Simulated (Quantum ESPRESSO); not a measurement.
## Several settings converged on Cd (P6_3/mmc, 2 atoms in the cell)

```yaml
crystal:
  lattice:
    - [1.48553, -2.57301, 0.00000]
    - [1.48553, 2.57301, 0.00000]
    - [0.00000, 0.00000, 5.60314]
  atoms:
    - { symbol: Cd, position: [0.33333, 0.66667, 0.25000] }
    - { symbol: Cd, position: [0.66667, 0.33333, 0.75000] }
```

Base method: PBE, SSSP 1.1.2 efficiency (PBE) pseudopotentials (plane waves; Quantum ESPRESSO).

Base settings: ecutwfc = 45 Ry; ecutrho = 360 Ry; occupations = smearing; smearing = gaussian; degauss = 0.0073499 Ry; potentials = {Cd: Cd.pbe-dn-rrkjus_psl.0.3.1.UPF}; K_POINTS = automatic 8 8 3 0 0 0; conv_thr = 1e-10 Ry.

The count of work is k-points × plane waves × bands × iterations; it is no time. Core times come from one kind of shared machine, to one figure; runs under 30 s give none.

**Zone-centre phonons against the mesh**

In this ladder: ph.x.tr2_ph = 1e-14; ph.x.fildyn = dyn.G; dynmat.x.fildyn = dyn.G; dynmat.x.asr = crystal.

Frequencies are those of the unrelaxed cell, without the LO-TO term of polar crystals.

Only quantities that move along the ladder and can be compared are tabulated.

| K_POINTS | highest zone-centre frequency (cm⁻¹) | core time / last (rough) |
|---|---|---|
| automatic 4 4 2 0 0 0 | 92.2 | 0.1 |
| automatic 6 6 3 0 0 0 | 118.5 | 0.1 |
| automatic 10 10 5 0 0 0 | 97.0 | 0.3 |
| automatic 12 12 6 0 0 0 | 106.8 | 0.8 |
| automatic 19 19 9 0 0 0 | 103.7 | 1 |

Coarsest K_POINTS that holds the highest zone-centre frequency within 10 cm⁻¹ of the last step, with all finer ones: automatic 10 10 5 0 0 0, at about 0.3 of the last step's time; the step before is off by 15 cm⁻¹.

**The size of a vacancy's supercell**

On Cd (P6_3/mmc, 4 atoms in the cell), and larger cells.

Steps: 2 x 1 x 1 supercell, one Cd atom taken out, nothing relaxed; 2 x 2 x 1 supercell, one Cd atom taken out, nothing relaxed; and so on, with the mesh thinned in proportion.

Only quantities that move along the ladder and can be compared are tabulated.

| atoms | unrelaxed vacancy energy (eV) | count of work / last | core time / last (rough) |
|---|---|---|---|
| 4 | 0.324 | 0.26 | 0.1 |
| 8 | 0.476 | 0.28 | 0.1 |
| 16 | 0.444 | 1.0 | 1 |

Smallest size that holds the unrelaxed vacancy energy within 0.1 eV of the last step, with all finer ones: 8, at 0.28 of the last step's count of work and about 0.1 of the last step's time; the step before is off by 0.12 eV. The last step is itself a small cell, in which the vacancy lies close to its periodic images, and the mesh is coarse for a metal: this ladder doesn't show that the energy of an isolated vacancy is converged.

On the base run: the starting cell has typed, rounded lattice constants, without a prior relaxation at this level. Its lattice was rescaled by up to half a per cent. Without a gap this mesh is coarse (it stands for a supercell whose shortest vector is 17 Å).
